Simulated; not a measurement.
## A computed series for Ir: response to strain

The parent structure is Ir in the fcc (Cu type) structure (space group Fm-3m, No. 225; a = 3.871 Å; relaxed with 0.1 eV smearing). Axes: x, y, z lie along the cube axes.

Strains are applied to the cell and any free atomic positions relax.

All numbers come from an electronic-structure code, PBE, PAW, cutoff 420 eV, spin-orbit coupling left out, earlier PAW set.

Candidates:
(a) uniaxial strain ε_zz = +3.58 %
(b) isotropic strain +3.37 %
(c) uniaxial strain ε_xx = −2.89 %
(d) tensor shear ε_xz = +0.53 %
(e) uniaxial strain ε_xx = +5.96 %

Notes on the quantities. energy relative to the base: free energy F.

Question: Order them by energy relative to the base, lowest first.

Answer: (d) tensor shear ε_xz = +0.53 % (+1.3 meV/atom), (c) uniaxial strain ε_xx = −2.89 % (+23 meV/atom), (a) uniaxial strain ε_zz = +3.58 % (+31 meV/atom), (e) uniaxial strain ε_xx = +5.96 % (+82 meV/atom), (b) isotropic strain +3.37 % (+140 meV/atom)

Stability against distortions was not tested. All final runs are without spin polarisation.
